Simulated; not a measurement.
Output of an unnamed-code run (abridged):

```
WARN basis.ecutwfc = 420 eV, the default
WARN dft: RAYON_NUM_THREADS=1 ignored (pool sized by the plan → 1); use --threads N
Pseudopotentials: kind: paw
Pseudopotential: Sb, paw, valence charge 15
Pseudopotential: Pt, paw, valence charge 18
Crystal: 12 atoms, lattice volume = 260.828 Å³
Basis set: ecut = 420 eV, 5041 PW (Γ), exchange–correlation on 90×90×90 points (8 copies of the dense FFT grid, shifted against one another)
Bands: 116, of which v1, the nominal top of the filled ones, is band 96 counted from 1 (95 counted from 0)
Symmetry: 24 space group operations
Space group: Pa-3 (ITA 205), of the structure as read, at distance tolerance 6.4e-5 Å
k-points: 4 of 27
PAW frozen core: Sb, regenerated for the run's functional, and the local potential with it
PAW frozen core: Pt, regenerated for the run's functional, and the local potential with it
Initial density: superposition of atomic densities (chi_scale 0.1, normalization cell, long waves kept (reshape's long-wave potential 0.00 eV rms))
Initial wavefunctions: pseudopotential atomic-orbital guess
Eigensolver: davidson
Functional: x = pbesol(κ = 0.804, μ = 0.12345679012345678), c = pbesol(β = 0.046)
SCF iter   1: F=—  HF=-100818.007060 eV  |F-HF|=—  |Δ(HF+E_count)|=         —  Δρ=9.17e-2  dr2=2.89e1  ethr=3.10e-3  ⟨swp⟩=5.8  Hψ=1694  notcnv=0  defer=11
all-band conjugate gradients solve this SCF's bands
preconditioner: auto → Resta (q_TF=auto, 2.592 Å⁻¹)
SCF iter   2: F=—  HF=-100813.451052 eV  |F-HF|=—  |Δ(HF+E_count)|=    4.56e0  S|Δr|=   8.67e-9  Δρ=4.02e-2  dr2=5.41e0  ethr=3.10e-3  ⟨swp⟩=2.0  Hψ=663  notcnv=0  defer=59
SCF iter   3: F=—  HF=-100812.467356 eV  |F-HF|=—  |Δ(HF+E_count)|=   9.84e-1  S|Δr|=   8.71e-9  Δρ=6.20e-3  dr2=7.63e-2  ethr=2.82e-3  ⟨swp⟩=2.0  Hψ=539  notcnv=0  defer=61
SCF iter   4: F=—  HF=-100812.457125 eV  |F-HF|=—  |Δ(HF+E_count)|=   1.02e-2  S|Δr|=    0.00e0  Δρ=6.82e-4  dr2=1.11e-3  ethr=3.97e-5  ⟨swp⟩=2.2  Hψ=705  notcnv=0  defer=59
SCF iter   5: F=—  HF=-100812.457148 eV  |F-HF|=—  |Δ(HF+E_count)|=   2.33e-5  S|Δr|=    0.00e0  Δρ=2.01e-4  dr2=1.34e-4  ethr=5.79e-7  ⟨swp⟩=2.0  Hψ=776  notcnv=0  defer=59
SCF iter   6: F=—  HF=-100812.457121 eV  |F-HF|=—  |Δ(HF+E_count)|=   2.65e-5  S|Δr|=    0.00e0  Δρ=5.79e-5  dr2=7.44e-6  ethr=6.99e-8  ⟨swp⟩=2.0  Hψ=728  notcnv=0  defer=59
SCF iter   7: F=—  HF=-100812.457040 eV  |F-HF|=—  |Δ(HF+E_count)|=   8.15e-5  S|Δr|=    0.00e0  Δρ=1.47e-5  dr2=5.72e-7  ethr=3.87e-9  ⟨swp⟩=2.0  Hψ=727  notcnv=0  defer=59
SCF iter   8: F=-100812.457040 eV  HF=-100812.457040 eV  |F-HF|=2.90e-8  |Δ(HF+E_count)|=   7.87e-8  S|Δr|=    0.00e0  Δρ=3.76e-6  dr2=4.77e-8  ethr=5.21e-11  ⟨swp⟩=11.5  Hψ=2427  notcnv=0
SCF 1 converged in 8 iterations: F = -100812.457040 eV  dr2 = 4.77e-8
SCF converged after 8 iterations
Stability not checked (fill_not_monotonic)
Free energy (F): -100812.457040 eV
Harris-Foulkes:  -100812.457040 eV  (|F-HF|=2.90e-8)
Internal energy: -100812.454377 eV  (E = F + TS)
E sigma→0 (E₀):  -100812.456152 eV
Entropy (-TS):   -0.002663 eV (-0.222 meV/atom)
Fermi energy:    15.187243 eV
Step filling:    the computed levels leave a gap of 0.0246 eV = 0.5 smearing widths
--- Per-component energies (eV) ---
  E_band       = -1883.842993
  E_kinetic    = 3712.113537
  E_local      = -19096.859981  (includes V_loc(G=0)·N_el)
  E_nonlocal   = 3967.514365
  E_hartree    = 7760.927839
  E_xc         = -1717.956701
  E_vxc        = -1822.046748  (∫ρ·V_xc dr)
  E_paw        = -73142.365784  (= ΣΔE_a)
  E_vpaw       = -4166.410583  (= ΣTr[D̂ρ^β])
  E_aug_tail   = 0.005670  (compensation charges beyond the density's cutoff)
  E_ewald      = -22299.636288
  E_core_change = 3.802966  (= ΣΔE_core)
  E_smearing   = -0.002663  (= −TS)
  E_closure    = -0.000000  (closes the sum)
  Σ components = -100812.457040   (vs F -100812.457040, Δ=0.00e0)
--- Forces (eV/Å), atoms counted from 1 ---
  atom   1  Sb    -0.06640668     0.06640668    -0.06640668
  atom   2  Sb     0.06640668    -0.06640668     0.06640668
  atom   3  Sb     0.06640668    -0.06640668    -0.06640668
  atom   4  Sb    -0.06640668     0.06640668     0.06640668
  atom   5  Sb    -0.06640668    -0.06640668     0.06640668
  atom   6  Sb     0.06640668     0.06640668    -0.06640668
  atom   7  Sb     0.06640668     0.06640668     0.06640668
  atom   8  Sb    -0.06640668    -0.06640668    -0.06640668
  atom   9  Pt     0.00000000    -0.00000000     0.00000000
  atom  10  Pt     0.00000000    -0.00000000     0.00000000
  atom  11  Pt     0.00000000    -0.00000000    -0.00000000
  atom  12  Pt     0.00000000    -0.00000000    -0.00000000
  max |Σ_I F_I| component: 6.94e-17 eV/Å
--- Stress (GPa, compression-positive) ---
        4.575781      -0.000000       0.000000
       -0.000000       4.575781       0.000000
        0.000000       0.000000       4.575781
  P = ⅓ Tr σ = 4.5758 GPa (45.758 kbar)
  The stress holds the Pulay correction. Without it, at fixed plane waves, as pw.x and ABINIT print it: P = 4.5396 GPa
--- Band table (eV) ---
  k-point 0: bands = ["-84.0886", "-84.0886", "-84.0886", "-84.0886", "-38.2500", "-38.2500", "-38.2500", "-38.2495", "-38.2495", "-38.2494", "-38.2494", "-38.2494", "-38.1135", "-38.1133", "-38.1133", "-38.1133", "-14.0000", "-14.0000", "-14.0000", [...]
  k-point 1: bands = ["-84.0886", "-84.0886", "-84.0886", "-84.0886", "-38.2499", "-38.2499", "-38.2499", "-38.2496", "-38.2495", "-38.2495", "-38.2495", "-38.2494", "-38.1134", "-38.1133", "-38.1133", "-38.1133", "-13.9993", "-13.9990", "-13.9961", [...]
  k-point 2: bands = ["-84.0886", "-84.0886", "-84.0886", "-84.0886", "-38.2499", "-38.2499", "-38.2498", "-38.2497", "-38.2496", "-38.2495", "-38.2495", "-38.2494", "-38.1134", "-38.1133", "-38.1133", "-38.1133", "-13.9974", "-13.9960", "-13.9957", [...]
  k-point 3: bands = ["-84.0886", "-84.0886", "-84.0886", "-84.0886", "-38.2499", "-38.2498", "-38.2498", "-38.2498", "-38.2495", "-38.2495", "-38.2494", "-38.2494", "-38.1133", "-38.1133", "-38.1133", "-38.1133", "-13.9948", "-13.9947", "-13.9947", [...]
```

The structure:

```xyz
12
Lattice="6.3893 0.0000 0.0000 0.0000 6.3893 0.0000 0.0000 0.0000 6.3893" Properties=species:S:1:pos:R:3 pbc="T T T"
Sb     2.3976     0.7971     5.5922
Sb     3.9917     5.5922     0.7971
Sb     0.7971     5.5922     2.3976
Sb     5.5922     0.7971     3.9917
Sb     5.5922     2.3976     0.7971
Sb     0.7971     3.9917     5.5922
Sb     3.9917     3.9917     3.9917
Sb     2.3976     2.3976     2.3976
Pt     0.0000     3.1946     3.1946
Pt     3.1946     3.1946     0.0000
Pt     3.1946     0.0000     3.1946
Pt     0.0000     0.0000     0.0000
```

**Question.** What input produced this log?

**Answer.** Other spellings and defaults could give the same log, and not every line can be read from it. The input that was run (DFT, PBEsol, plane waves, PAW files made with PBE):

Unnamed-code input:
```yaml
# Sb2Pt
crystal:
  lattice:
    - [6.38927400, 0.00000000, 0.00000000]
    - [0.00000000, 6.38927400, 0.00000000]
    - [0.00000000, 0.00000000, 6.38927400]
  atoms:
    - { symbol: Sb, position: [0.37525000, 0.12475000, 0.87525000] }
    - { symbol: Sb, position: [0.62475000, 0.87525000, 0.12475000] }
    - { symbol: Sb, position: [0.12475000, 0.87525000, 0.37525000] }
    - { symbol: Sb, position: [0.87525000, 0.12475000, 0.62475000] }
    - { symbol: Sb, position: [0.87525000, 0.37525000, 0.12475000] }
    - { symbol: Sb, position: [0.12475000, 0.62475000, 0.87525000] }
    - { symbol: Sb, position: [0.62475000, 0.62475000, 0.62475000] }
    - { symbol: Sb, position: [0.37525000, 0.37525000, 0.37525000] }
    - { symbol: Pt, position: [0.00000000, 0.50000000, 0.50000000] }
    - { symbol: Pt, position: [0.50000000, 0.50000000, 0.00000000] }
    - { symbol: Pt, position: [0.50000000, 0.00000000, 0.50000000] }
    - { symbol: Pt, position: [0.00000000, 0.00000000, 0.00000000] }
kpoints:
  mp_grid: { grid: [3, 3, 3] }
hamiltonian:
  xc: pbesol
  pseudopotentials: { paw: { folder: ./paw }, kind: paw }
scf:
  occupations: { method: cold, width: 0.05 }
output:
  forces: true
  eigenvalues: true
  stress: true
```

The starting cell comes from a database of computed structures (which also holds hypothetical and non-ambient phases and stackings), without a prior relaxation at this level. Its lattice was rescaled by a random factor within 2.5 % of one. Spin-orbit coupling is off. Spin polarisation is off. With a pressure of about 5 GPa the cell is away from its equilibrium volume at this level. The unnamed code's pressure includes its estimate of the finite-basis (Pulay) stress.

The unnamed code is an electronic-structure program.
